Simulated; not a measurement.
Take an 18-atom supercell of WSi2 (space group I4/mmm, No. 139; a = 3.229 Å, c = 7.867 Å) at its relaxed geometry as the base.

The values are results of plane-wave PAW DFT at the PBE level (unnamed code 420 eV), no SOC, not measurements.

Now apply this change: a neutral Li interstitial (started 1.70 Å from the nearest host atom), atoms relaxed at fixed cell, starting from a slightly rattled geometry.

Question: How does this affect the final site of the added atom?

Answer: The final site of the added atom comes out as 4 Si at 2.01 Å and 4 W at 2.52–2.53 Å.

Question: How does this affect the largest displacement of a host atom from its site in the perfect cell?

Answer: The largest displacement of a host atom from its site in the perfect cell is 0.28 Å.

The cell is small, so the values are those of an ordered compound at a high defect concentration; dilute-limit values will differ. The final runs are not spin-polarised. The defect cell is not spin-polarised.
